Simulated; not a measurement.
**PBE against r2SCAN: BeO, pressure 1.5 GPa**

Consider BeO in the wurtzite structure (space group P6_3mc, No. 186; a = 2.7118 Å, c = 4.4046 Å).

(Cell as relaxed with PBE.)

Levels (PAW): PBE (420 eV, no SOC); r2SCAN (500 eV, no spin-orbit coupling).

Each level relaxes its own structure.

```json
[
 {"base": "volume per atom", "PBE": "7.01 Å³", "r2SCAN": "6.85 Å³"},
 {"base": "lattice parameter a", "PBE": "2.712 Å", "r2SCAN": "2.690 Å"},
 {"base": "band gap", "PBE": "7.45 eV", "r2SCAN": "8.55 eV"}
]
```

Perturbation: a hydrostatic pressure of 1.5 GPa.

| quantity | PBE | r2SCAN |
|---|---|---|
| volume per atom | 6.96 Å³ | 6.80 Å³ |
| band gap | 7.53 eV | 8.62 eV |
| shift of the gap caused by the change | +0.07 eV | +0.07 eV |
| gap character | direct at Γ | direct at Γ |

PBE's volume per atom lies 0.16 Å³ above r2SCAN's (2.3 %); PBE's band gap lies 1.098 eV below r2SCAN's; the two agree on the shift of the gap caused by the change and gap character. Neither level is exact; r2SCAN is the comparison here, not a measurement.

Load acts through the strain it causes; cell and atoms are relaxed under it. Semilocal Kohn–Sham gaps tend to fall short of experiment. Whether these cells are dynamically stable was not tested.
